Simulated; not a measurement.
**Si: energy against volume**

Si (diamond, Fd-3m, 20.462 Å³/atom and stress up to 0.01 GPa in the relaxed cell, cube axes along x, y and z) under an equal strain ε along all three axes. PBE in a plane-wave DFT program (PAW, default set), 420 eV, 10×10×10 Γ-centred mesh, Fermi-Dirac smearing 0.05 eV; ions are relaxed, or left where forces stay under 0.02 eV/Å, within the symmetry of each cell.

Here V stands for volume and E for E less E0.

| volume (Å³/atom) | E less E0 (meV/atom) | pressure (GPa) |
|---|---|---|
| 18.6750 | ? | ? |
| 19.2586 | 21.78 | 6.12 |
| 19.5548 | 12.04 | 4.43 |
| 19.8541 | 5.26 | 2.85 |
| 20.1565 | 1.29 | 1.37 |
| 20.4619 | 0.00 | 0.00 |
| 20.7703 | 1.26 | -1.29 |
| 21.0819 | 4.95 | -2.49 |
| 21.3965 | 10.94 | -3.60 |
| 21.7143 | 19.13 | -4.64 |

Fit E of the 9 rows that show it with the third-order Birch-Murnaghan form, a cubic in V^(-2/3). With u = V^(-2/3) - 0.134, the rows have u = 0.005182, 0.003773, 0.002385, 0.001017, -0.000329, -0.001656, -0.002963, -0.004251, -0.005520. Least squares gives E = 0.077 + 464.8·u + 714146·u² + 842657·u³. Residuals (row less fit): 0.000, -0.002, 0.001, 0.001, -0.001, -0.002, 0.002, -0.002, 0.000; standard error 0.002 (degrees of freedom: 5). Its minimum lies at u = -0.000326, so V0 = (0.133674)^(-3/2) = 20.46. There d²E/du² = 1427000 and d³E/du³ = 5056000, so B0 = (4/9) × 20.46^(-7/3) × 1427000 × 0.160218 = 88.7 GPa (the last factor turns the table's units into GPa), and B0' = 4 + (2/3) × 0.133674 × (5056000)/1427000 = 4.3. B0' rests on the cubic coefficient alone and has a standard error well under 0.1 from these residuals.

Problem. What does the fit predict for E at V = 18.6750, and how far is the calculated value from it?

Solution. u = 0.008067, so E = 0.077 + 464.8 × 0.008067 + 714146 × 0.008067² + 842657 × 0.008067³ = 50.743 meV/atom. The calculation gives 50.69 meV/atom, 0.053 meV/atom below the prediction (0.1 % of the range of E in the table). The row lies outside the fitted rows, so this is an extrapolation. The scatter of the fitted rows lies at the last printed digit.

Other structures, which can take over under pressure, weren't tried. The same form fitted to the pressure column gives B0' = 4.3; series where the two differ by over 0.4 aren't shown. Rows are the converged runs of the series near zero and its far end, less any whose ions stayed unrelaxed beside relaxed ones; series whose fitted rows scatter by over a few per cent of the range, as at a crossing or softening among them, aren't shown in this form.
